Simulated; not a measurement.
# Monolayer 1T SnSe2

These are HSE06, at the PBE geometry (plane waves to 420 eV, PAW) values and carry that method's errors.

Slab: 3 atoms; k 6x6x1, smearing 0.025 eV, dipole-corrected; single point; on the structure that PBE left under its start's symmetry; no spin, no spin-orbit, no U.

The gap of the slab on its k-mesh comes out as 1.43 eV and the highest filled level below the top vacuum level is 6.59 eV. The cost is roughly 2.6 core-minutes.
